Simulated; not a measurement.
Take PbS2 (space group I4/mcm, No. 140; a = 6.0708 Å, c = 7.4627 Å; a cell from a computed database, its experimental status unchecked) as the base.

The values are results of plane-wave PAW DFT at the PBEsol level (unnamed code 420 eV), no SOC, not measurements.

For the base:

| Quantity | Value |
|---|---|
| Lattice parameter a | 6.071 Å |
| c/a ratio | 1.229 |

Modification: Pt takes the place of S on all its sites; the structure is relaxed again.

Tabulated Pauling electronegativity and covalent radius: S 2.58, 1.05 Å; Pt 2.28, 1.36 Å.

Q: Estimate the effect on the lattice parameter a and c/a ratio.

A: The lattice parameter a decreases by 0.8903 Å to 5.180 Å; the c/a ratio goes up by 0.508 (1.229 → 1.737).

Whether these cells are dynamically stable was not tested. As relaxed here, Pt2Pb is a hypothetical phase, not in the database extracts checked. All final runs are without spin polarisation. Pt2Pb changed shape or symmetry markedly on relaxing and may have left the parent's structure type.
